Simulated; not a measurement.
An input (DFT with PBE, PAW potentials and a 420 eV plane-wave cutoff, scalar-relativistic without spin-orbit coupling):

Input:
```yaml
crystal:
  lattice:
    - [0, 3.2106244615, 3.1464119723]
    - [3.2106244615, 0, 3.1464119723]
    - [3.2106244615, 3.2106244615, 0]
  atoms:
    - { symbol: Mg, position: [0.25, 0.25, 0.25] }
    - { symbol: Mg, position: [0.75, 0.75, 0.75] }
    - { symbol: Ge, position: [0, 0, 0] }
basis: { ecutwfc: 420, ecutrho_ratio: 4, xc_grid: 2, fft_grid_basis: typed }
kpoints: { mp_grid: { grid: [9, 9, 9] } }
hamiltonian:
  xc: pbe
  dispersion: none
  pseudopotentials: { kind: paw }
scf: { occupations: { method: fermi_dirac, width: 0.05 }, convergence: { dr2_threshold: 0.0000000003 } }
relax: { f_tol: 0.005, max_steps: 50 }
output: { forces: true, stress: true }
checkpoint: { write: state.ck, write_every: 1000 }
```

Problem. Which symmetry and how many k-points will the program report, and about how many plane waves at Γ?

Solution. Space group I4/mmm (ITA 139) with 16 operations, k-points 75 of 729, and 1243 plane waves at Γ.

Problem. And the final pressure?

Solution. 1.05 GPa (compression positive).

The cells carry an imposed strain or load. No phonon test of stability was made. The final runs are not spin-polarised. The cell was made from Mg₂Ge in the anti-fluorite structure (space group Fm-3m, No. 225) by this change: uniaxial strain ε_zz = −2.00 %.
